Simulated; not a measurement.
Functionals compared on a constructed model of the (0001) surface of hcp Co, ferromagnetic, with a pseudomorphic layer of Cr in the host's stacking, its moment started against the host's (bottom of the slab: a bare face, its two planes held), in the program (plane waves, PAW). The structure was relaxed with PBE; the other rows are single points on it. Cutoff 420 eV.

Model: 7-atom slab, 12.4 Å thick at the start with caps and adatoms (thin: gaps and levels are the slab's own), 17x17x1 mesh, Fermi-Dirac 0.1 eV, dipole correction, 2 atoms held, the rest relaxed; start symmetry kept, larger cells not searched; spin-polarised, ending with about 8.8 μB a cell; orders that need a larger cell were not tried, no spin-orbit, no U. In PBE it is, or lies within 0.01 eV a 1x1 cell of, the lowest of the 2 structures of its composition computed so far; subsurface sites and larger cells were not tried. These notes are the PBE run's.

```json
[
 {"functional": "PBE", "work function of the top face (eV)": "5.29", "magnetic moment of the cell (μB)": "8.78", "rough cost of the single point": "–"},
 {"functional": "RPBE", "work function of the top face (eV)": "…", "magnetic moment of the cell (μB)": "8.86", "rough cost of the single point": "very roughly 80 core-seconds"}
]
```

### Question
Fill in the missing entries.

### Answer

- RPBE, work function of the top face (eV): 5.15

The program is an electronic-structure code.
